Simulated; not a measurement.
Given:

```yaml
crystal:
  lattice:
    - [4.59938, 0.00000, 0.00000]
    - [-2.29969, 3.98318, 0.00000]
    - [0.00000, 0.00000, 6.49561]
  atoms:
    - { symbol: Si, position: [0.16365, 0.83635, 0.83333] }
    - { symbol: Si, position: [0.32729, 0.16365, 0.16667] }
    - { symbol: Si, position: [0.16365, 0.32729, 0.50000] }
    - { symbol: Si, position: [0.83635, 0.16365, 0.83333] }
    - { symbol: Si, position: [0.67271, 0.83635, 0.16667] }
    - { symbol: Si, position: [0.83635, 0.67271, 0.50000] }
    - { symbol: Mo, position: [0.50000, 0.00000, 0.50000] }
    - { symbol: Mo, position: [0.50000, 0.50000, 0.83333] }
    - { symbol: Mo, position: [0.00000, 0.50000, 0.16667] }
```

No spin polarisation.

Level of theory: r2SCAN (PAW; 500 eV plane waves; without spin-orbit coupling), earlier PAW set. k-mesh 8×8×5 (Γ-centred); smearing 0.05 eV (Fermi–Dirac).

Question: Predict the gap character, smallest direct gap, band gap and width of the top valence band.

Answer: The gap character is indirect, L → M, the smallest direct gap comes out as 0.63 eV and the band gap is 0.13 eV. The width of the top valence band is 1.49 eV.

Load acts through the strain it causes; cell and atoms are relaxed under it. Beyond what the load breaks, stability against distortions was not tested. The cell was made from MoSi2 (space group P6_222, No. 180; a cell from a computed database, its experimental status unchecked) by this change: uniaxial stress, 5 GPa compression along z. A zero or small gap of MoSi2 can be the functional's error rather than a property of the material.
